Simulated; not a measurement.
Strongest site found for Ni on several surfaces, against an atom of fcc Ni, ferromagnetic.

Host crystals: corundum, with a band gap; wurtzite GaN, with a band gap; 4H silicon carbide, with a band gap (PBE, scalar-relativistic without spin-orbit coupling).

Calculation: PBE (plane waves to 420 eV, PAW).

Counted are starts at which the adsorbate stayed whole and on top, except that on the H-covered silicon carbide Ni sank in among the H atoms and bonds to the C and Si beneath them. Thin slabs; no dispersion, zero-point or thermal terms; negative values mean that Ni is more stable on the surface than in bulk fcc Ni; a positive value doesn't mean that a free Ni atom would not bind.

| surface, area an adsorbate | bonded to | E_ads (eV) | shortest bond to the host (Å) |
|---|---|---|---|
| wurtzite GaN (10-10) (Ga + N on top), 34 Å² | 3 Ga + N | … | 1.81 |
| 4H silicon carbide (000-1) (H on every top atom), 33 Å² | 3 C + 3 Si | … | 2.02 |
| fcc Al (111), 28 Å² | 3 Al | 0.66 | 2.28 |
| corundum (0001) (Al on top), 20 Å² | 2 Al + 2 O | 3.04 | 1.97 |
| hcp Ti (0001), 30 Å² | 3 Ti | … | … |

Question: What belongs in the gaps?

Answer: 
- wurtzite GaN (10-10) (Ga + N on top), 34 Å², E_ads (eV): 1.74
- 4H silicon carbide (000-1) (H on every top atom), 33 Å², E_ads (eV): 3.53
- hcp Ti (0001), 30 Å², E_ads (eV): -0.29
- hcp Ti (0001), 30 Å², shortest bond to the host (Å): 2.39
